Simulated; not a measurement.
Consider As in the A7 type structure (space group R-3m, No. 166; a = 3.761 Å, c = 10.734 Å (hexagonal axes); layered).

Level of theory: Kohn–Sham DFT with the r2SCAN+rVV10 functional, run with PAW and 500 eV plane waves, no SOC.

Base values:

* **Band gap**: zero
* **Shortest interatomic distance**: 2.517 Å
* **Density**: 5.68 g/cm³

It is then changed as follows: the layers are restacked (two layers a cell, second turned by 180° and shifted by a/√3 the other way, start P6_3/mmc; a/√3 is a third of the long diagonal of a hexagonal layer's cell, and shifts in brackets are in units of the in-plane vectors) and relaxed.

Starting cell:

```
CELL_PARAMETERS angstrom
     -1.88053    -3.25717     0.00000
     -1.88053     3.25717     0.00000
      0.00000     0.00000    -7.15568
ATOMIC_POSITIONS crystal
  As 0.66667 0.33333 0.00000
  As 0.00000 0.00000 0.82200
  As 0.00000 0.00000 0.50000
  As 0.66667 0.33333 0.32200
```

Problem. How does this affect the energy relative to the base?

Solution. The energy increases by 0.05 eV/atom (to 0.01 eV only: unlike meshes or grids).

Problem. What does the calculation give for the band gap after the change?

Solution. The band gap goes from zero to 0.99 eV.

Problem. What does the calculation give for the shortest interatomic distance after the change?

Solution. The shortest interatomic distance drops by 0.044 Å to 2.473 Å.

Problem. How does this affect the density?

Solution. The density shrinks by 1.52 g/cm³ (5.68 g/cm³ → 4.16 g/cm³).

Whether these cells are dynamically stable was not tested.
